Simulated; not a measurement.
# Hypothetical CdI2 type HfO2: carrier doping

Consider HfO2 in the CdI2 type structure (space group P-3m1, No. 164; a = 3.227 Å, c = 4.557 Å; a hypothetical phase, not in the database extracts checked; layered, stacked along the Cartesian z axis).

Carriers are added at fixed cell with a uniform background, and the atoms are relaxed anew at each doping, so the gap shifts include the atoms' response; spin polarisation was not allowed, so magnetism of the doped cells was not tested; the Fermi–Dirac width is that of 300 K.

The values are results of r2SCAN+rVV10, no SOC, earlier PAW set, not measurements.

Notes on the quantities. Fermi level from band edge: Fermi level relative to the doped band's edge (positive inside the band; to 0.05 eV).

```
variant                   Fermi level from band edge  gap between the host's bands                   gap character
------------------------  --------------------------  ----------------------------  ------------------------------
undoped                                            –                       4.92 eV  indirect, K–Γ (71 % along) → K
electrons 1.5×10^21 cm⁻³                    +0.10 eV                       4.94 eV  indirect, K–Γ (71 % along) → K
electrons 2.0×10^21 cm⁻³                    +0.10 eV                       4.94 eV  indirect, K–Γ (71 % along) → K
electrons 3.0×10^21 cm⁻³                    +0.15 eV                       4.94 eV  indirect, K–Γ (71 % along) → M
electrons 2.0×10^22 cm⁻³                    +0.75 eV                       4.37 eV                 indirect, Γ → M
holes 1.5×10^21 cm⁻³                        +0.05 eV                       4.99 eV  indirect, K–Γ (71 % along) → K
holes 2.0×10^21 cm⁻³                        +0.05 eV                       5.02 eV  indirect, K–Γ (71 % along) → K
holes 3.0×10^21 cm⁻³                        +0.05 eV                       5.07 eV  indirect, K–Γ (71 % along) → M
holes 2.0×10^22 cm⁻³                        +0.25 eV                       5.70 eV  indirect, K–Γ (71 % along) → M
```

Charged cell with a jellium background: band edges are those of the host's band count, energies are not comparable with the neutral cell, and many-body gap narrowing is missing. With Hf present, leaving out spin-orbit coupling can change the band edges. No phonon test of stability was made.
